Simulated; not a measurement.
Input:

Host crystal: monolayer 1H WS2, with a band gap (PBE, scalar-relativistic without spin-orbit coupling).

End structure of N2 on monolayer 1H WS2, one in a 3x3 cell, started at the site 'top S':

```yaml
crystal:
  lattice:
    - [9.56220, 0.00000, 0.00000]
    - [-4.78110, 8.28111, 0.00000]
    - [0.00000, 0.00000, 22.50000]
  atoms:
    - { symbol: W, position: [0.11109, 0.22225, 0.49990] }
    - { symbol: W, position: [0.11109, 0.55544, 0.49996] }
    - { symbol: W, position: [0.11096, 0.88858, 0.49982] }
    - { symbol: W, position: [0.44449, 0.22225, 0.49990] }
    - { symbol: W, position: [0.44444, 0.55556, 0.50000] }
    - { symbol: W, position: [0.44439, 0.88882, 0.49996] }
    - { symbol: W, position: [0.77777, 0.22220, 0.49998] }
    - { symbol: W, position: [0.77768, 0.55544, 0.49996] }
    - { symbol: W, position: [0.77777, 0.88882, 0.49996] }
    - { symbol: S, position: [0.22205, 0.11076, 0.56925] }
    - { symbol: S, position: [0.22219, 0.44435, 0.56960] }
    - { symbol: S, position: [0.22211, 0.77770, 0.56955] }
    - { symbol: S, position: [0.55545, 0.11109, 0.56958] }
    - { symbol: S, position: [0.55550, 0.44435, 0.56960] }
    - { symbol: S, position: [0.55556, 0.77778, 0.56960] }
    - { symbol: S, position: [0.88897, 0.11109, 0.56958] }
    - { symbol: S, position: [0.88888, 0.44443, 0.56959] }
    - { symbol: S, position: [0.88892, 0.77770, 0.56955] }
    - { symbol: S, position: [0.22219, 0.11104, 0.43027] }
    - { symbol: S, position: [0.22231, 0.44450, 0.43032] }
    - { symbol: S, position: [0.22225, 0.77756, 0.43029] }
    - { symbol: S, position: [0.55559, 0.11105, 0.43034] }
    - { symbol: S, position: [0.55553, 0.44450, 0.43032] }
    - { symbol: S, position: [0.55553, 0.77773, 0.43036] }
    - { symbol: S, position: [0.88879, 0.11105, 0.43034] }
    - { symbol: S, position: [0.88885, 0.44437, 0.43035] }
    - { symbol: S, position: [0.88865, 0.77756, 0.43029] }
    - { symbol: N, position: [0.28604, 0.23876, 0.71670] }
    - { symbol: N, position: [0.22568, 0.11802, 0.73733] }
```

Model: 29-atom slab, 2x2x1 mesh, Fermi-Dirac 0.01 eV, dipole correction, 1 atoms held, the rest relaxed; held to the part of the start's symmetry that mesh and held atoms allow; no spin, no spin-orbit, no U. At the end no host atom lies within bonding distance. In D3-corrected PBE it is, or lies within 0.03 eV of, the lowest of the starts that converged.

A negative adsorption energy means that the adsorbate is more stable on the surface than in its reference.

What change of the step from the bottom to the top vacuum level, against the clean slab does PBE with D3(BJ) dispersion give?

-0.010 eV

What adsorption energy against N2(g) does PBE with D3(BJ) dispersion give?

-103 meV
